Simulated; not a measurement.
An ideal cubic perovskite cell is held by its symmetry; such compounds can tilt or shift off centre at room temperature.

Consider the following.

```
CELL_PARAMETERS angstrom
      3.96905     0.00000     0.00000
      0.00000     5.61308     0.00000
      0.00000     2.80654     2.80654
ATOMIC_POSITIONS crystal
  Ti 0.50000 0.50000 0.00000
  Pb 0.00000 0.00000 0.00000
  O  0.50000 0.50000 0.50000
  O  0.50000 0.00000 0.50000
  O  0.00000 0.50000 0.00000
```

The cell is taken as given; by r2SCAN it stands under a pressure of -4.7 GPa.

Transport runs along the normal of the first two printed cell vectors, the (110) plane of the conventional cell.

The gap is the functional's own, uncorrected, and κ follows it; spin-orbit coupling is left out. Mid-gap means the computed energy nearest the middle.

**Question.** Compute, with r2SCAN, the band gap and the smallest decay constant κ at mid-gap.

**Answer.** Gap 1.95 eV on a 10×10×10 mesh; κ = 0.221 1/Å, at (0.000, 0.500) of the in-plane reciprocal vectors. At the zone centre the slowest state has κ = 0.28 1/Å.
